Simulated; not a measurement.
Do energy and pressure agree? Two volumes of CoO (R3m, 4 atoms in the cell)

```
CoO
1.0
    4.23870     2.11935     2.11935
    2.11935     4.23870     2.11935
    2.11935     2.11935     4.23870
Co O
2 2
Direct
  0.00341   0.00341   0.00341
  0.50000   0.50000   0.50000
  0.25000   0.25000   0.25000
  0.75000   0.75000   0.75000
```
Moments meant for the start (each program seeds them in its own way; μB, in the order of the atoms Co Co O O): 3.0 -3.0 0.0 0.0.

Level of theory: PBE (plane waves, PAW).

Settings: basis.ecutwfc = 1010 eV; kpoints.mp_grid.grid = 8 8 8; hamiltonian.xc = pbe; hamiltonian.pseudopotentials = {kind: paw} (the program's default PAW files); magnetization.spin_polarized = true; scf.occupations.method = fermi_dirac; scf.occupations.width = 0.05 eV. This cutoff ends a ladder whose last two steps agree within 1 meV/atom.

The second cell is the first with its lattice scaled by 0.98, at the same fractional positions.

The starting cell has typed, rounded lattice constants, without a prior relaxation at this level. Its lattice was rescaled by up to half a per cent. One atom was moved a little off its site on purpose. The magnetic order is the one reached from the typed start; others were not searched systematically. The program's pressure includes its estimate of the finite-basis (Pulay) stress.

Net moments: 0.00 and 0.00 μB/atom.

| cell | volume (Å³/atom) | pressure (GPa) | F less the first cell's (meV/atom) |
|---|---|---|---|
| first | 9.5194 | -1.17 | 0.00 |
| second | 8.9596 | 11.32 | ? |

Q: Estimate the energy of the second cell from the pressures, and the bulk modulus between the two volumes.

A: With P = −dF/dV, the trapezoid gives ΔF ≈ −(P₁ + P₂)/2 · ΔV = −(5.075 GPa) · (-0.5598 Å³) = 17.73 meV/atom (1 eV/Å³ = 160.22 GPa). The modulus at fixed fractional positions is B = −ΔP/Δln V = 206 GPa, a mean over the interval. P(V) is curved, so the trapezoid lies high by about |ΔV|³·B·(1 + B′)/(12·V̄²) = 1.10 meV/atom for an assumed B′ = 4, which leaves 16.63 meV/atom. The runs gave 16.44 meV/atom, a miss of 0.19 meV/atom. Cases were kept where this miss is small, so the page shows the method and is no test of it.

Left out of this page: 15 runs of the series outside the window shown, repeating another row's setting, or not comparable.

Keys are those of the program.
